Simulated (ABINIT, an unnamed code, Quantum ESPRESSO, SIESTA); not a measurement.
# One structure in several programs: I (Cmce, 4 atoms in the cell)

Self-consistent single point.

```yaml
crystal:
  lattice:
    - [2.40290, -3.64700, 0.00000]
    - [2.40290, 3.64700, 0.00000]
    - [0.00000, 0.00000, 9.82231]
  atoms:
    - { symbol: I, position: [0.84600, 0.84600, 0.88300] }
    - { symbol: I, position: [0.65400, 0.65400, 0.38300] }
    - { symbol: I, position: [0.34600, 0.34600, 0.61700] }
    - { symbol: I, position: [0.15400, 0.15400, 0.11700] }
```

Shared settings, as the unnamed code writes them: kpoints.mp_grid.grid = 4 4 2; magnetization.spin_orbit = true; scf.occupations.method = fermi_dirac; scf.occupations.width = 0.01 eV. Potentials and cutoffs stand in the table.

```tsv
code	model	pressure (GPa)	largest force (eV/Å)	gap on the mesh (eV)	cutoff
Quantum ESPRESSO	PBE, spin-orbit coupling, PseudoDojo fully relativistic norm-conserving (PBE) pseudopotentials	1.04	0.508	0.880	70 Ry
SIESTA	GGA PBE with spin-orbit coupling, numerical atomic orbitals DZP, PseudoDojo PBE fully relativistic norm-conserving potentials (rewritten from UPF to PSML)	–	1.128	0.826	grid 300 Ry
ABINIT	PBE, spin-orbit coupling, norm-conserving pseudopotentials (PseudoDojo nc-fr-04 PBE standard)	1.04	0.508	0.880	35 Ha
unnamed code	PBE with spin-orbit coupling, PAW files	1.13	0.540	0.899	420 eV
```

A dash marks a value that a program does not give, or that is left out as unsure.

Gaps are read on the mesh.

The spread over the programs that give each value: pressure within 0.09 GPa; largest force within 0.620 eV/Å; gap on the mesh within 0.073 eV.

SIESTA uses small atom-centred bases, whose incompleteness enters pressures, forces and empty levels differently from a plane-wave cutoff. The unnamed code's pressure is given at a fixed set of plane waves, as the other plane-wave codes print theirs. In the force vectors, SIESTA (by 0.623) lies more than 0.08 eV/Å from the median of the plane-wave programs.

The starting cell has typed, rounded lattice constants, without a prior relaxation at this level. Its lattice was rescaled by a random factor within 2.5 % of one.

Keys are those of the unnamed code.
